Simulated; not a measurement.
Input for SrSi (CrB type start, 16-atom cell) (held in this type by symmetry, stable or not):

Input:
```yaml
crystal:
  lattice:
    - [-2.414395, 5.65952, -4.05582]
    - [2.414395, -5.65952, -4.05582]
    - [-7.243185, -5.65952, 0.0]
  atoms:
    - { symbol: Sr, position: [0.3540325, 0.8959675, 0.180645] }
    - { symbol: Sr, position: [0.8540325, 0.3959675, 0.180645] }
    - { symbol: Sr, position: [0.1040325, 0.1459675, 0.680645] }
    - { symbol: Sr, position: [0.6040325, 0.6459675, 0.680645] }
    - { symbol: Sr, position: [0.3959675, 0.3540325, 0.319355] }
    - { symbol: Sr, position: [0.8959675, 0.8540325, 0.319355] }
    - { symbol: Sr, position: [0.1459675, 0.6040325, 0.819355] }
    - { symbol: Sr, position: [0.6459675, 0.1040325, 0.819355] }
    - { symbol: Si, position: [0.5772175, 0.6727825, 0.031855] }
    - { symbol: Si, position: [0.0772175, 0.1727825, 0.031855] }
    - { symbol: Si, position: [0.3272175, 0.9227825, 0.531855] }
    - { symbol: Si, position: [0.8272175, 0.4227825, 0.531855] }
    - { symbol: Si, position: [0.1727825, 0.5772175, 0.468145] }
    - { symbol: Si, position: [0.6727825, 0.0772175, 0.468145] }
    - { symbol: Si, position: [0.9227825, 0.8272175, 0.968145] }
    - { symbol: Si, position: [0.4227825, 0.3272175, 0.968145] }
basis:
  ecutwfc: 500
  ecutrho_ratio: 4
  xc_grid: 4
kpoints:
  mp_grid: { grid: [5, 5, 4] }
hamiltonian:
  xc: r2scan
  dispersion: none
  pseudopotentials: { kind: paw }
scf:
  n_extra_bands: 22
  occupations: { method: fermi_dirac, width: 0.05 }
output:
  forces: true
  stress: true
relax:
  f_tol: 0.03
  max_steps: 90
  cell: { stress_tol: 0.15 }
```

These are r2SCAN (plane waves to 500 eV, PAW) values and carry that method's errors. Spin–orbit coupling is left out. Its k-point mesh 5×5×4, Fermi–Dirac width 0.05 eV.

Q: Write the closing report of this run, without the band table and long remarks, to eight decimals at most.

A: 
```
SCF converged after 4 iterations
Free energy (F): -33562.268912 eV
Harris-Foulkes:  -33562.268912 eV  (|F-HF|=5.97e-10)
Internal energy: -33562.221343 eV  (E = F + TS)
E sigma→0 (E₀):  -33562.245127 eV
Entropy (-TS):   -0.047569 eV (-2.973 meV/atom)
Fermi energy:    8.000635 eV
--- Per-component energies (eV) ---
  E_band       = -784.260727
  E_kinetic    = 2285.612532
  E_local      = -5479.056313  (includes V_loc(G=0)·N_el)
  E_nonlocal   = 1806.048331
  E_hartree    = 1339.495132
  E_xc         = -1718.999622
  E_vxc        = -1814.657990  (∫ρ·V_xc dr)
  E_paw        = -25879.398966  (= ΣΔE_a)
  E_vpaw       = -350.361126  (= ΣTr[D̂ρ^β])
  E_aug_tail   = 0.000032  (compensation charges beyond the density's cutoff)
  E_vtau       = 89.162175  (kinetic-family band-sum trace: ∫τ·v_τ [+ j·A + Jᵃ·Aᵃ] dr)
  E_ewald      = -5914.142712
  E_core_change = -1.779756  (= ΣΔE_core)
  E_smearing   = -0.047569  (= −TS)
  E_closure    = 0.000000  (closes the sum)
  Σ components = -33562.268912   (vs F -33562.268912, Δ=0.00e0)
--- Forces (eV/Å), atoms counted from 1 ---
  atom   1  Sr    -0.00189621    -0.00950892     0.00000000
  atom   2  Sr    -0.00189621    -0.00950892     0.00000000
  atom   3  Sr    -0.00189621    -0.00950892     0.00000000
  atom   4  Sr    -0.00189621    -0.00950892     0.00000000
  atom   5  Sr     0.00189621     0.00950892    0.00000000
  atom   6  Sr     0.00189621     0.00950892    0.00000000
  atom   7  Sr     0.00189621     0.00950892    0.00000000
  atom   8  Sr     0.00189621     0.00950892    0.00000000
  atom   9  Si    -0.00562676    -0.00223824    0.00000000
  atom  10  Si    -0.00562676    -0.00223824    0.00000000
  atom  11  Si    -0.00562676    -0.00223824    0.00000000
  atom  12  Si    -0.00562676    -0.00223824    0.00000000
  atom  13  Si     0.00562676     0.00223824     0.00000000
  atom  14  Si     0.00562676     0.00223824     0.00000000
  atom  15  Si     0.00562676     0.00223824     0.00000000
  atom  16  Si     0.00562676     0.00223824     0.00000000
  max |Σ_I F_I| component: 1.73e-17 eV/Å
--- Stress (GPa, compression-positive) ---
       -0.099246      -0.001690       0.000000
       -0.001690       0.027035      0.000000
        0.000000      0.000000      -0.112759
  P = ⅓ Tr σ = -0.0617 GPa (-0.617 kbar)
--- Relaxed structure (1 steps of the walk, 1 accepted, 1 SCFs on fresh bases) ---
  F+E_penalty+E_count = -33562.26891153 eV   max|allowed force component| = 9.509e-3 eV/Å   (the final SCF, on the basis selected at the relaxed cell)
  cell:  # Å, volume = 443.3601 Å³
    - [-2.414395, 5.65952, -4.05582]
    - [2.414395, -5.65952, -4.05582]
    - [-7.243185, -5.65952, 0.0]
  atoms:
    - { symbol: Sr, position: [0.35403250, 0.8959675, 0.18064500] }
    - { symbol: Sr, position: [0.85403250, 0.39596750, 0.18064500] }
    - { symbol: Sr, position: [0.1040325, 0.14596750, 0.680645] }
    - { symbol: Sr, position: [0.60403250, 0.64596750, 0.680645] }
    - { symbol: Sr, position: [0.3959675, 0.3540325, 0.31935500] }
    - { symbol: Sr, position: [0.89596750, 0.85403250, 0.319355] }
    - { symbol: Sr, position: [0.14596750, 0.6040325, 0.819355] }
    - { symbol: Sr, position: [0.6459675, 0.10403250, 0.819355] }
    - { symbol: Si, position: [0.57721750, 0.67278250, 0.03185500] }
    - { symbol: Si, position: [0.07721750, 0.17278250, 0.031855] }
    - { symbol: Si, position: [0.32721750, 0.92278250, 0.531855] }
    - { symbol: Si, position: [0.8272175, 0.42278250, 0.53185500] }
    - { symbol: Si, position: [0.17278250, 0.5772175, 0.46814500] }
    - { symbol: Si, position: [0.6727825, 0.07721750, 0.46814500] }
    - { symbol: Si, position: [0.92278250, 0.82721750, 0.968145] }
    - { symbol: Si, position: [0.4227825, 0.3272175, 0.968145] }
```

Cost: about 4 core-minutes (a rough figure).
